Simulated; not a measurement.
Base system: Cu₃N (space group Pm-3m, No. 221).

```
CELL_PARAMETERS angstrom
      3.78716     0.00000     0.00000
      0.00000     3.78716     0.00000
      0.00000     0.00000     3.78716
ATOMIC_POSITIONS crystal
  N  0.00000 0.00000 0.00000
  Cu 0.50000 0.00000 0.00000
  Cu 0.00000 0.00000 0.50000
  Cu 0.00000 0.50000 0.00000
```

Method: plane-wave PAW DFT at the r2SCAN level (unnamed code 500 eV), scalar-relativistic without spin-orbit coupling.

Before the change:

* **Valley order**: M along ⟨110⟩ 0.23 eV; Γ 1.21 eV

Perturbation: electron doping at 1.0×10^22 cm⁻³ (0.543 per cell), with a uniform compensating background at fixed cell and a 300 K Fermi–Dirac width.

How does this affect the Fermi level from band edge?

The Fermi level relative to the doped band's edge (positive inside the band; to 0.05 eV) amounts to +1.55 eV.

Estimate the effect on the valley order.

The valley order (the lowest conduction-band minima on the path, energy above the VBM, named in the base's zone) becomes M along ⟨110⟩ 0.06 eV; Γ 1.15 eV (base: M along ⟨110⟩ 0.23 eV; Γ 1.21 eV).

Carriers are added with a uniform compensating background; total energy and stress of such cells depend on the potential's zero and are not compared; many-body gap narrowing is missing at this level. The levels and masses belong to the bands next to the band gap. No phonon test of stability was made. All final runs are without spin polarisation.
